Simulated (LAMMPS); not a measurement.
Symmetric tilt boundaries about [001] in Si (diamond structure) at 0 K, each the lowest of many starting structures.

Method: classical force field (static), pair style meam, file library.meam (library.meam-Si) (LAMMPS).

```json
[
 {"rotation (°)": "18.9", "energy": "1.15 J/m²", "Σ": "37", "excess volume": "0.32 Å", "plane": "(610)"},
 {"rotation (°)": "22.6", "energy": "1.23 J/m²", "Σ": "13", "excess volume": "0.23 Å", "plane": "(510)"},
 {"rotation (°)": "28.1", "energy": "1.17 J/m²", "Σ": "17", "excess volume": "0.24 Å", "plane": "(410)"},
 {"rotation (°)": "31.9", "energy": "1.08 J/m²", "Σ": "53", "excess volume": "0.32 Å", "plane": "(720)"},
 {"rotation (°)": "36.9", "energy": "0.963 J/m²", "Σ": "5", "excess volume": "0.25 Å", "plane": "(310)"},
 {"rotation (°)": "43.6", "energy": "1.08 J/m²", "Σ": "29", "excess volume": "0.24 Å", "plane": "(520)"},
 {"rotation (°)": "53.1", "energy": "0.919 J/m²", "Σ": "5", "excess volume": "0.21 Å", "plane": "(210)"},
 {"rotation (°)": "61.9", "energy": "1.04 J/m²", "Σ": "17", "excess volume": "0.18 Å", "plane": "(530)"},
 {"rotation (°)": "73.7", "energy": "0.955 J/m²", "Σ": "25", "excess volume": "0.14 Å", "plane": "(430)"},
 {"rotation (°)": "77.3", "energy": "0.935 J/m²", "Σ": "41", "excess volume": "0.07 Å", "plane": "(540)"}
]
```

Caution: the potential MEAM library.meam-Si is a first-neighbour MEAM set with a 4 Å cutoff, used here without a parameter file and away from the static properties it was fitted to.

Caution (rows 18.9; 22.6; 28.1; 31.9; 43.6; 77.3): the lowest energy was reached by under three starts, so a lower structure may have been missed.
